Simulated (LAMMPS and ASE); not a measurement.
Interatomic potentials scored against PBE on 6 thermal frames of a melt or glass made from Ga (alpha), 32 atoms, from CHGNet MD at 270 K and 0 GPa (started from the melt; by its diffusion the run was liquid).

Reference: DFT, PBE, plane waves, the unnamed code's default PAW set, run with the unnamed code at one k-point, whose own sampling error enters the misses (most for metals); rms force 0.44 eV/Å, static pressure 0.4 GPa, which carries the basis error of a finite cutoff. Potentials ran in LAMMPS and ASE. The frames were drawn by MD with CHGNet 0.3.0, so they lie where that potential goes, which can favour it. The MPtrj networks were trained on PBE and PBE+U, and their training set holds relaxations of crystals, many of these compositions among them. Potentials trained on another functional, or fitted to measurement, also carry the gap between that and the reference.

- GaN.tersoff: classical MD, LAMMPS pair style tersoff, file GaN.tersoff (outside the ground it was made for)
- SevenNet-0: SevenNet-0, trained on MPtrj
- CHGNet 0.3.0: CHGNet 0.3.0, trained on MPtrj (PBE and PBE+U)
- GaN.sw: classical MD, LAMMPS pair style sw, file GaN.sw (outside the ground it was made for)
- fitted Lennard-Jones: Lennard-Jones 12-6 pair potential, with sigma and epsilon fitted to these very forces
- bond-order GaAs.bop.table: classical MD, LAMMPS pair style bop, file GaAs.bop.table (outside the ground it was made for)
- CHGNet r2SCAN: CHGNet transfer-learned on r2SCAN data
- SevenNet-l3i5: SevenNet-l3i5, trained on MPtrj

**Question.** Order GaN.tersoff, SevenNet-0, CHGNet 0.3.0, GaN.sw, fitted Lennard-Jones by force error, lowest first.

**Answer.** SevenNet-0 (0.19 eV/Å) and fitted Lennard-Jones (0.21 eV/Å), too close to rank against a reference at one k-point, then CHGNet 0.3.0 (0.32 eV/Å), GaN.sw (0.90 eV/Å), GaN.tersoff (2.3 eV/Å)
